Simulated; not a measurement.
## CdSe (Fm-3m, No. 225; start mp-1055; another space group than a measured phase of this formula): lattice parameter a by level of theory

No measured value is used here.

```json
[
 {"level (code)": "LDA", "value (Å)": "…"},
 {"level (code)": "PBE", "value (Å)": "…"},
 {"level (code)": "PBEsol", "value (Å)": "5.627"},
 {"level (code)": "PBE-D3(BJ)", "value (Å)": "5.654"},
 {"level (code)": "PBE-D4", "value (Å)": "5.658"},
 {"level (code)": "r²SCAN", "value (Å)": "5.686"},
 {"level (code)": "r²SCAN-D4", "value (Å)": "5.661"},
 {"level (code)": "r²SCAN+rVV10", "value (Å)": "5.656"}
]
```

Problem. Fill in the missing entries.

Solution. 
- LDA, value (Å): 5.564
- PBE, value (Å): 5.737

LDA, PBE, PBEsol, PBE-D3(BJ), PBE-D4, r²SCAN, r²SCAN-D4, r²SCAN+rVV10: the relaxation could not lower the start's symmetry, so the cell can be a saddle point above a distorted one. The program's density-functional and Hartree–Fock values are scalar-relativistic unless marked +SOC, with PAW data made under PBE.

A start named mp-… is a Materials Project structure, which can be a computed phase never made.
